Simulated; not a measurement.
The complex Si on the Hf site + O vacancy in monoclinic HfO2 (the Hf site; O(1,3-fold) 2.15 Å away) and its isolated parts, with the Fermi level 2.00 eV above the valence-band maximum, each in its stable bound charge state.

All values below come from PBE, PAW (plane waves to 420 eV). Cell and caveats: 96-site cell; 2×2×2 shifted k-points; host gap 4.04 eV; charged states image-corrected; no spin–orbit coupling; not converged in cell size; flagged in the runs: for some of the defects a doubtful potential alignment, a host whose relaxation on this sampling wasn't shown to rest, a strain field that reaches the edge of the cell.

| defect | charge | E_f, elements as references (eV) |
|---|---|---|
| Si on the Hf site | 0 | 4.35 |
| O vacancy (broken-bond start) [the O(1,3-fold) site; a neighbour pushed 0.95 Å away from the vacancy] | +2 | 4.72 |
| Si on the Hf site + O vacancy [the Hf site; O(1,3-fold) 2.15 Å away] | +2 | 7.83 |

Binding energy, the parts less the complex: 4.35 + 4.72 − (7.83) = 1.24 eV, bound. The size of this binding is doubtful: the charge correction is −0.46 eV for the complex but +0.21 eV for the vacancy, though both carry +2 in the same cell, and this difference makes up over half of the binding energy.
